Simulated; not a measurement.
Defect: interstitial H in K2GeF6 (P6_3mc), charge state +1. All values below come from PBE, PAW (plane waves to 420 eV).

72-site cell at the relaxed PBE lattice, the Γ point alone, smearing 0.01 eV, spin-restricted, no finite-size correction. Energies are static. The charge state is imposed; whether it is stable for some Fermi level was not computed. Sites that were not tried may lie lower.

The step: a concerted move, in which H travels most; the atom moves 1.49 Å along (-0.18, -0.02, 0.11) of the unit cell; the moving atom starts with neighbours 2 F at 1.15 Å and ends with F at 1.04, F at 1.30 Å. On the band's own sampling the forward barrier is 0.25 eV. Harmonic modes of the moving H atom alone, all others held, come from finite differences of 0.015 Å. The saddle point's order was not checked.

**Question.** Give the atom's modes at both geometries.

**Answer.** start 33.0, 35.7, 44.1 THz; saddle point 6.3i, 21.6 and 100.0 THz.

**Question.** What attempt frequency and zero-point change of the barrier follow from these modes alone, and what classical rate at 300 K?

**Answer.** ν = (33.0 × 35.7 × 44.1) / (21.6 × 100.0) ≈ 24 THz. The zero-point energy changes the barrier by h/2 × (121.6 − 112.9) THz = 0.018 eV. The classical rate is ν exp(−0.25/0.0259) ≈ 2e9 s⁻¹. One atom's modes give a rough prefactor, not that of the whole cell.
